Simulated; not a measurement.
Starting structure for the (322) surface of bcc Na in its 1x1 cell, outermost plane spacing 0.51 Å in the ideal cut.

```yaml
crystal:
  lattice:
    - [5.93970, 0.00000, 0.00000]
    - [-2.96985, 12.24500, 0.00000]
    - [0.00000, 0.00000, 26.50000]
  atoms:
    - { symbol: Na, position: [0.85294, 0.70588, 0.30780] }
    - { symbol: Na, position: [0.70588, 0.41176, 0.32702] }
    - { symbol: Na, position: [0.55882, 0.11765, 0.34624] }
    - { symbol: Na, position: [0.41176, 0.82353, 0.36546] }
    - { symbol: Na, position: [0.26471, 0.52941, 0.38468] }
    - { symbol: Na, position: [0.11765, 0.23529, 0.40390] }
    - { symbol: Na, position: [0.97059, 0.94118, 0.42312] }
    - { symbol: Na, position: [0.82353, 0.64706, 0.44234] }
    - { symbol: Na, position: [0.67647, 0.35294, 0.46156] }
    - { symbol: Na, position: [0.52941, 0.05882, 0.48078] }
    - { symbol: Na, position: [0.38235, 0.76471, 0.50000] }
    - { symbol: Na, position: [0.23529, 0.47059, 0.51922] }
    - { symbol: Na, position: [0.08824, 0.17647, 0.53844] }
    - { symbol: Na, position: [0.94118, 0.88235, 0.55766] }
    - { symbol: Na, position: [0.79412, 0.58824, 0.57688] }
    - { symbol: Na, position: [0.64706, 0.29412, 0.59610] }
    - { symbol: Na, position: [0.50000, 0.00000, 0.61532] }
    - { symbol: Na, position: [0.35294, 0.70588, 0.63454] }
    - { symbol: Na, position: [0.20588, 0.41176, 0.65376] }
    - { symbol: Na, position: [0.05882, 0.11765, 0.67298] }
    - { symbol: Na, position: [0.91176, 0.82353, 0.69220] }
```

Calculation: PBE (plane waves to 420 eV, PAW).

Model: 21-atom slab, 10.2 Å thick at the start (thin: gaps and levels are the slab's own), 7x3x1 mesh, Fermi-Dirac 0.1 eV, dipole correction, all atoms relaxed; held to the part of the start's symmetry that mesh and held atoms allow; no spin, no spin-orbit, no U.

Which atoms move most when this structure relaxes, how far, and what energy is gained?

the energy falls by 0.081 eV. Moves over a fifth of the largest (Å, atoms counted from 1):

| atom | Δx | Δy | Δz |
|---|---|---|---|
| Na1 | 0.00 | 0.01 | 0.26 |
| Na21 | 0.00 | -0.01 | -0.26 |
| Na2 | 0.00 | -0.06 | 0.21 |
| Na20 | 0.00 | 0.06 | -0.21 |
| Na3 | 0.00 | -0.07 | 0.20 |
| Na6 | 0.00 | 0.18 | -0.11 |
| Na16 | 0.00 | -0.18 | 0.11 |
| Na19 | 0.00 | 0.07 | -0.20 |
| Na5 | 0.00 | 0.15 | -0.12 |
| Na17 | 0.00 | -0.15 | 0.12 |
| Na7 | 0.00 | 0.11 | -0.14 |
| Na15 | 0.00 | -0.11 | 0.14 |
| Na4 | 0.00 | 0.02 | 0.16 |
| Na18 | 0.00 | -0.02 | -0.16 |
| Na9 | 0.00 | -0.07 | 0.11 |
| Na10 | 0.00 | -0.06 | 0.11 |
| Na12 | 0.00 | 0.06 | -0.11 |
| Na13 | 0.00 | 0.07 | -0.11 |
| Na8 | 0.00 | -0.02 | 0.11 |
| Na14 | 0.00 | 0.02 | -0.11 |

Path of the relaxation:

```
step  E − E_final (eV)  largest force component (eV/Å)
----  ----------------  ------------------------------
1                0.081                           0.075
2                0.065                           0.067
3                0.006                           0.020
4                0.002                           0.014
5                0.001                           0.005
6                0.000                           0.002
```
